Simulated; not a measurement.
## A computed series for Li: response to strain

Consider Li in the bcc (W type) structure (space group Im-3m, No. 229; a = 3.435 Å; relaxed with 0.1 eV smearing). Axes: x, y, z lie along the cube axes.

Strains are applied to the cell and any free atomic positions relax; under biaxial strain the out-of-plane vector relaxes too.

All numbers come from PBE, scalar-relativistic without spin-orbit coupling.

Notes on the quantities. in-plane stress: mean in-plane stress (compression positive).

```csv
change,out-of-plane strain,in-plane stress
"biaxial strain −3.00 %, plane normal [001], relaxed out of plane",___,0.0 GPa
"biaxial strain −2.50 %, plane normal [001], relaxed out of plane",+5.09 %,0.0 GPa
"biaxial strain −1.50 %, plane normal [001], relaxed out of plane",+2.94 %,0.0 GPa
"biaxial strain −1.00 %, plane normal [001], relaxed out of plane",+1.91 %,0.0 GPa
"biaxial strain −0.50 %, plane normal [001], relaxed out of plane",+0.97 %,0.0 GPa
"biaxial strain +0.50 %, plane normal [001], relaxed out of plane",-0.87 %,0.0 GPa
"biaxial strain +1.00 %, plane normal [001], relaxed out of plane",-1.70 %,0.0 GPa
"biaxial strain +1.50 %, plane normal [001], relaxed out of plane",-2.49 %,-0.1 GPa
"biaxial strain +3.00 %, plane normal [001], relaxed out of plane",-4.54 %,___
```

### Question
What belongs in the blanks?

### Answer

- biaxial strain −3.00 %, plane normal [001], relaxed out of plane, out-of-plane strain: +6.27 %
- biaxial strain +3.00 %, plane normal [001], relaxed out of plane, in-plane stress: -0.3 GPa

Whether these cells are dynamically stable was not tested.
